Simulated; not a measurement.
Start of a relaxation of a bare Rh wire along [100], 13 atoms a period:

```xyz
13
Lattice="19.0000 0.0000 0.0000 0.0000 19.0000 0.0000 0.0000 0.0000 3.8300" Properties=species:S:1:pos:R:3 pbc="T T T"
Rh     5.6700     9.5000     0.0000
Rh     7.5850     7.5850     0.0000
Rh     7.5850     9.5000     1.9150
Rh     7.5850    11.4150     0.0000
Rh     9.5000     5.6700     0.0000
Rh     9.5000     7.5850     1.9150
Rh     9.5000     9.5000     0.0000
Rh     9.5000    11.4150     1.9150
Rh     9.5000    13.3300     0.0000
Rh    11.4150     7.5850     0.0000
Rh    11.4150     9.5000     1.9150
Rh    11.4150    11.4150     0.0000
Rh    13.3300     9.5000     0.0000
```

Calculation: PBE (plane waves to 420 eV, PAW). Mesh 1×1×16. No spin polarisation, so a magnetic state wasn't tested. One-dimensional cell, images about 11 Å apart. An idealised model, cut from the bulk lattice. Fermi–Dirac width 0.05 eV. Atoms and the period are free.

Task: What does it relax into, and how much energy is released?

Result: The free energy falls by 1.655 eV a period.

```xyz
13
Lattice="19.0000 0.0000 0.0000 0.0000 19.0000 0.0000 0.0000 0.0000 3.8112" Properties=species:S:1:pos:R:3 pbc="T T T"
Rh     5.8990     9.5000     0.0000
Rh     7.6873     7.6873     0.0000
Rh     7.5495     9.5000     1.9056
Rh     7.6873    11.3127     0.0000
Rh     9.5000     5.8990     0.0000
Rh     9.5000     7.5495     1.9056
Rh     9.5000     9.5000     0.0000
Rh     9.5000    11.4505     1.9056
Rh     9.5000    13.1010     0.0000
Rh    11.3127     7.6873     0.0000
Rh    11.4505     9.5000     1.9056
Rh    11.3127    11.3127     0.0000
Rh    13.1010     9.5000     0.0000
```
